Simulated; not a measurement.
Start of a relaxation of (Sn)7/(CdTe)7 zinc blende (110) superlattice on Sn +1.0% (the substrate's cell is 0.1 % off cubic on its mesh, so the two in-plane strains differ):

```
CELL_PARAMETERS angstrom
      4.75750     0.00000     0.00000
      0.00000     6.71853     0.00000
      0.00000     0.00000    32.61550
ATOMIC_POSITIONS crystal
  Sn 0.00000 0.00000 0.00000
  Sn 0.50000 0.25000 0.00000
  Sn 0.50000 0.50000 0.07171
  Sn 0.00000 0.75000 0.07171
  Sn 0.00000 0.00000 0.14341
  Sn 0.50000 0.25000 0.14341
  Sn 0.50000 0.50000 0.21512
  Sn 0.00000 0.75000 0.21512
  Sn 0.00000 0.00000 0.28682
  Sn 0.50000 0.25000 0.28682
  Sn 0.50000 0.50000 0.35853
  Sn 0.00000 0.75000 0.35853
  Sn 0.00000 0.00000 0.43023
  Sn 0.50000 0.25000 0.43023
  Cd 0.50000 0.50000 0.50166
  Te 0.00000 0.75000 0.50166
  Cd 0.00000 0.00000 0.57281
  Te 0.50000 0.25000 0.57281
  Cd 0.50000 0.50000 0.64396
  Te 0.00000 0.75000 0.64396
  Cd 0.00000 0.00000 0.71512
  Te 0.50000 0.25000 0.71512
  Cd 0.50000 0.50000 0.78627
  Te 0.00000 0.75000 0.78627
  Cd 0.00000 0.00000 0.85742
  Te 0.50000 0.25000 0.85742
  Cd 0.50000 0.50000 0.92857
  Te 0.00000 0.75000 0.92857
```

All values below come from PBE (plane waves to 420 eV, PAW). Scalar-relativistic, without spin–orbit coupling. Its k-point mesh 7×5×1, Fermi–Dirac width 0.01 eV.

Held fixed: cell quantities a, b, angles; free forces relaxed under 0.02 eV/Å.

Question: What does it relax into, and how much energy is released?

Answer: The energy falls by 0.199 eV, and the end has space group Pmm2, which the start had and the run cannot lower.

```
CELL_PARAMETERS angstrom
      4.75750     0.00000     0.00000
      0.00000     6.71853     0.00000
      0.00000     0.00000    32.64322
ATOMIC_POSITIONS crystal
  Sn 0.00000 0.99784 0.00379
  Sn 0.50000 0.24252 0.99698
  Sn 0.50000 0.47105 0.07148
  Sn 0.00000 0.71917 0.07179
  Sn 0.00000 0.97627 0.14310
  Sn 0.50000 0.22466 0.14363
  Sn 0.50000 0.47624 0.21512
  Sn 0.00000 0.72478 0.21512
  Sn 0.00000 0.97627 0.28714
  Sn 0.50000 0.22466 0.28661
  Sn 0.50000 0.47105 0.35875
  Sn 0.00000 0.71917 0.35844
  Sn 0.00000 0.99784 0.42645
  Sn 0.50000 0.24252 0.43325
  Cd 0.50000 0.50898 0.49970
  Te 0.00000 0.76600 0.50220
  Cd 0.00000 0.02947 0.57347
  Te 0.50000 0.27226 0.57386
  Cd 0.50000 0.52509 0.64474
  Te 0.00000 0.77001 0.64384
  Cd 0.00000 0.02366 0.71512
  Te 0.50000 0.26869 0.71512
  Cd 0.50000 0.52509 0.78550
  Te 0.00000 0.77001 0.78639
  Cd 0.00000 0.02947 0.85676
  Te 0.50000 0.27226 0.85638
  Cd 0.50000 0.50898 0.93053
  Te 0.00000 0.76600 0.92803
```
